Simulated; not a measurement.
# How far PBE and r2SCAN part for LaAs, pressure 45 GPa

The reference is LaAs in the rock salt structure (space group Fm-3m, No. 225; a = 6.194 Å; a model cell).

(Cell as relaxed with PBE.)

Levels (PAW): PBE (420 eV, scalar-relativistic without spin-orbit coupling); r2SCAN (500 eV, spin-orbit coupling left out).

Each level relaxes its own structure.

```csv
base,PBE,r2SCAN
volume per atom,29.71 Å³,29.81 Å³
lattice parameter a,6.194 Å,6.201 Å
band gap,zero,0.08 eV
```

Modification: cell and atoms relaxed at a pressure of 45 GPa.

| quantity | PBE | r2SCAN |
|---|---|---|
| volume per atom | 20.99 Å³ | 21.28 Å³ |
| band gap | zero | zero |

PBE's volume per atom lies 0.29 Å³ below r2SCAN's (1.4 %); the two agree on the band gap. Neither level is exact; r2SCAN is the comparison here, not a measurement.

Load acts through the strain it causes; cell and atoms are relaxed under it. Whether these cells are dynamically stable was not tested. Competing high-pressure phases were not computed. All final runs are without spin polarisation. The zero or small gap of LaAs can change with the level of theory.
